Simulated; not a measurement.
GeI2: isotropic strain +1.94 %

The reference is GeI2 in the CdI2 type structure (space group P-3m1, No. 164; a = 4.2143 Å, c = 6.8444 Å; a model cell).

Perturbation: the cell is scaled by 1.0194 in all directions; the atoms relax in the strained cell.

The values are results of PBE-D3(BJ) (PAW; 420 eV plane waves; spin-orbit coupling left out), not measurements. Γ-centred 9×9×5 mesh, Fermi–Dirac width 0.05 eV.

The volume per atom goes up by 2.08 Å³, from 35.09 Å³ to 37.17 Å³ and the space group is still P-3m1 (No. 164). The shortest interatomic distance increases by 0.025 Å, from 2.999 Å to 3.024 Å and the energy goes up by 5.9 meV/atom. The pressure (mean of the normal stresses, compression positive) goes from zero to -0.85 GPa and the band gap increases by 0.024 eV, from 1.91 eV to 1.94 eV (an upper bound: an edge found on the path is not a true extremum; the base alone). The largest internal atomic displacement amounts to 0.058 Å.

Final structure:

```
GeI2
1.0
    4.29605     0.00000     0.00000
   -2.14803     3.72049     0.00000
    0.00000     0.00000     6.97714
Ge I
1 2
Direct
  0.00000   0.00000   0.00000
  0.33333   0.66667   0.24792
  0.66667   0.33333   0.75208
```

Cost of the whole job for the changed cell (relaxation, final SCF and bands): very roughly 30 core-seconds.

Spin-orbit coupling, missing from the scalar runs, can matter with I. No phonon test of stability was made.
